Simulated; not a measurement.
Abridged output:

```
Relaxation: its limit of steps is 50 (relax.max_steps)
Pseudopotential: Si, paw, valence charge 4
Pseudopotential: Mo, paw, valence charge 14
Crystal: 3 atoms, lattice volume = 39.723 Å³
Basis set: ecut = 420 eV, 777 PW (Γ), exchange–correlation on 64×64×64 points (8 copies of the dense FFT grid, shifted against one another)
Bands: 15, of which v1, the nominal top of the filled ones, is band 11 counted from 1 (10 counted from 0)
Symmetry: 8 space group operations
k-points: 2197 of 15625
Functional: x = pbe(κ = 0.804, μ = 0.2195149727645171), c = pbe(β = 0.06672455060314922)
SCF iter   1: F=—  HF=-6229.098818 eV  |F-HF|=—  |Δ(HF+E_count)|=         —  Δρ=4.64e-3  dr2=8.05e-3  ethr=1.77e-3  ⟨swp⟩=5.1  Hψ=187464  notcnv=0
SCF iter   2: F=—  HF=-6229.097716 eV  |F-HF|=—  |Δ(HF+E_count)|=   1.10e-3  Δρ=2.50e-3  dr2=2.37e-3  ethr=3.66e-5  ⟨swp⟩=1.1  Hψ=50902  notcnv=0
SCF 1 converged in 7 iterations: F = -6229.097213 eV  dr2 = 1.00e-10
relax step   1: F+E_penalty+E_count = -6229.09721340 eV  Δ(F+E_penalty+E_count) = +0.000e0 eV  max|allowed force component| = 4.973e-2 eV/Å  Δτ_max = 0.0000 Å  (7 SCF iters, accepted)
Crystal: 3 atoms, lattice volume = 39.723 Å³
SCF iter   1: F=—  HF=-6229.097341 eV  |F-HF|=—  |Δ(HF+E_count)|=         —  Δρ=1.84e-4  dr2=2.85e-5  ethr=1.28e-7  ⟨swp⟩=2.1  Hψ=127661  notcnv=0
SCF iter   2: F=—  HF=-6229.097340 eV  |F-HF|=—  |Δ(HF+E_count)|=   1.37e-6  Δρ=9.42e-5  dr2=6.83e-6  ethr=1.28e-7  ⟨swp⟩=1.2  Hψ=34001  notcnv=0
SCF 2 converged in 5 iterations: F = -6229.097337 eV  dr2 = 1.61e-10
relax step   2: F+E_penalty+E_count = -6229.09733692 eV  Δ(F+E_penalty+E_count) = -1.235e-4 eV  max|allowed force component| = 1.104e-2 eV/Å  Δτ_max = 0.0020 Å  (5 SCF iters, accepted)
Crystal: 3 atoms, lattice volume = 39.723 Å³
SCF iter   1: F=—  HF=-6229.097341 eV  |F-HF|=—  |Δ(HF+E_count)|=         —  Δρ=5.26e-5  dr2=2.34e-6  ethr=1.06e-7  ⟨swp⟩=2.2  Hψ=83240  notcnv=0
SCF iter   2: F=—  HF=-6229.097344 eV  |F-HF|=—  |Δ(HF+E_count)|=   2.95e-6  Δρ=2.67e-5  dr2=5.41e-7  ethr=1.06e-8  ⟨swp⟩=1.0  Hψ=50531  notcnv=0
SCF 3 converged in 5 iterations: F = -6229.097343 eV  dr2 = 1.61e-11
relax step   3: F+E_penalty+E_count = -6229.09734334 eV  Δ(F+E_penalty+E_count) = -6.424e-6 eV  max|allowed force component| = 1.978e-5 eV/Å  Δτ_max = 0.0006 Å  (5 SCF iters, accepted)
SCF converged after 5 iterations
Free energy (F): -6229.097343 eV
Internal energy: -6229.086587 eV  (E = F + TS)
E sigma→0 (E₀):  -6229.091965 eV
Entropy (-TS):   -0.010757 eV (-3.586 meV/atom)
Fermi energy:    16.246046 eV
--- Forces (eV/Å), atoms counted from 1 ---
  atom   1  Si    -0.00000000     0.00000000     0.00001978
  atom   2  Si     0.00000000     0.00000000    -0.00001978
  atom   3  Mo     0.00000000     0.00000000     0.00000000
--- Stress (GPa, compression-positive) ---
       10.419190       0.000000      -0.000000
        0.000000       3.083133       0.000000
       -0.000000       0.000000       2.434815
  P = ⅓ Tr σ = 5.3124 GPa (53.124 kbar)
--- Relaxed structure (3 steps of the walk, 3 accepted, 0 SCFs on fresh bases) ---
  atoms:
    - { symbol: Si, position: [0.6652558718725626, 0.6652558718725626, 1.6928809583377594e-34] }
    - { symbol: Si, position: [0.33474412812743753, 0.33474412812743753, -1.0704188843899754e-34] }
    - { symbol: Mo, position: [-1.8357856687803313e-20, -1.8357856687803376e-20, -6.22462073947784e-35] }
```

Question: What was computed, and what are the main results?

Answer: MoSi2, 3 atoms in the cell, with PBE, spin-orbit coupling left out. The last SCF converged to F = -6229.097343 eV, or -2076.3658 eV per atom, at a pressure of 5.31 GPa. The total energy compares only with runs of the same code, potentials and settings.

The cells carry an imposed strain or load. Stability against distortions was not tested. All final runs are without spin polarisation. The cell was made from MoSi$_{2}$ (space group I4/mmm, No. 139) by this change: uniaxial strain ε_xx = −2.50 %.

Keys are those of the program.
